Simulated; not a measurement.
For WSi2 (model structure, started from the fluorite type, Fm-3m, No. 225, 3 atoms in the cell), PBE-D3(BJ) (PAW) gives:

- lattice parameter a = 5.828 Å
- cohesive energy = 5.78 eV/atom

### Question
What does r²SCAN (PAW) give for the same quantities?

### Answer

- lattice constant a: 5.853 Å (grows by 0.4 %)
- cohesive energy: 5.17 eV/atom (decreases by 0.61 eV/atom)

Changes are worked out from the printed values.

Unless a cell is named, each level is at its own relaxed cell (PBE-D3(BJ) 16.50, r²SCAN 16.71 Å³/atom).

Levels without +SOC leave out spin–orbit coupling, which shifts energies and cells of such heavy elements.

The program's density-functional and Hartree–Fock values are scalar-relativistic unless marked +SOC, with PAW data made under PBE.

A model structure was made by putting elements into a prototype or built by hand; it is no filed structure, need not be a known phase, and can be a saddle point held by its symmetry.
